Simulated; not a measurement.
```yaml
crystal:
  lattice:
    - [2.49233, 0.00000, 0.00000]
    - [-1.24616, 2.15842, 0.00000]
    - [0.00000, 0.00000, 36.49073]
  atoms:
    - { symbol: Co, position: [0.00000, 0.00000, 0.99991], spin: 1.7 }
    - { symbol: Co, position: [0.66667, 0.33333, 0.05535], spin: 1.7 }
    - { symbol: Co, position: [0.33333, 0.66667, 0.11111], spin: 1.7 }
    - { symbol: Co, position: [0.00000, 0.00000, 0.16688], spin: 1.7 }
    - { symbol: Co, position: [0.66667, 0.33333, 0.22231], spin: 1.7 }
    - { symbol: Co, position: [0.00000, 0.00000, 0.27778], spin: 1.7 }
    - { symbol: Co, position: [0.33333, 0.66667, 0.33325], spin: 1.7 }
    - { symbol: Co, position: [0.00000, 0.00000, 0.38868], spin: 1.7 }
    - { symbol: Co, position: [0.66667, 0.33333, 0.44444], spin: 1.7 }
    - { symbol: Co, position: [0.33333, 0.66667, 0.50021], spin: 1.7 }
    - { symbol: Co, position: [0.00000, 0.00000, 0.55564], spin: 1.7 }
    - { symbol: Co, position: [0.33333, 0.66667, 0.61111], spin: 1.7 }
    - { symbol: Co, position: [0.66667, 0.33333, 0.66658], spin: 1.7 }
    - { symbol: Co, position: [0.33333, 0.66667, 0.72201], spin: 1.7 }
    - { symbol: Co, position: [0.00000, 0.00000, 0.77778], spin: 1.7 }
    - { symbol: Co, position: [0.66667, 0.33333, 0.83354], spin: 1.7 }
    - { symbol: Co, position: [0.33333, 0.66667, 0.88897], spin: 1.7 }
    - { symbol: Co, position: [0.66667, 0.33333, 0.94444], spin: 1.7 }
```

Calculation: PBE (plane waves to 420 eV, PAW). No spin–orbit coupling. Its k-point mesh 27×27×3, Fermi–Dirac width 0.1 eV.

Which polytype is this, and how does it compare with the cubic form?

Co 18R (hccchc), stacking ACBACABACBABCBACBC, hexagonality 33 %, space group R-3m (a stacking that need not occur in nature; started ferromagnetic); -6 meV/atom against 3C, layer spacing over a = 0.8134 (ideal 0.8165).
